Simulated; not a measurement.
Amorphous In₄₂O₆₃, 105 atoms at 6.67 g/cm³, one PBE-relaxed geometry, zone centre. Methods: PBE, scalar-relativistic without spin-orbit coupling; r2SCAN, scalar-relativistic without spin-orbit coupling; HSE06, scalar-relativistic without spin-orbit coupling. Plane waves to 420 eV (r2SCAN 500 eV); exact exchange is cut at the cell's faces. At PBE the levels at the filled edge of the gap are localised (band-tail or defect states). The spacings below are values of this cell and k-point sampling. All rungs ran without spin polarisation.

The cell was made by melting and quenching with the CHGNet potential and then relaxed with DFT. O atoms were pushed apart under 1.9 Å during the dynamics, to hinder bonds among them. The hot cell started wider than the set density and was brought back towards it in steps. It is the lowest in DFT energy of 4 quenches. It is a model cell: composition and starting density were chosen by hand, and all elements were melted together. No dispersion term was used. Its density started from a set value of 6.67 and ended at 6.67 g/cm³. The quench (nominally 180 K/ps over its main leg) was far faster than any real one, so the model tends to hold more defects than a real film. A cell of this size samples the disorder only roughly. The volume was held where the preparation left it, at a PBE pressure of 0.6 GPa. Stress components on the final sampling reach 1.2 GPa.

The relaxation ran on the zone centre alone. At PBE the level gap is 0.27 eV on a 2×2×2 Γ-centred mesh, and the spacing at the zone centre alone 0.32 eV.

Question: What zone-centre spacing does r2SCAN give, roughly?

Answer: 0.76 eV (+0.44 eV against PBE).

Question: What zone-centre spacing does HSE06 give, roughly?

Answer: 1.69 eV (+1.37 eV against PBE).

The highest filled and the lowest empty state spread over these numbers of atoms (participation numbers): PBE: 5.6 and 100.2; r2SCAN: 6.6 and 99.2; HSE06: 10.8 and 98.6.
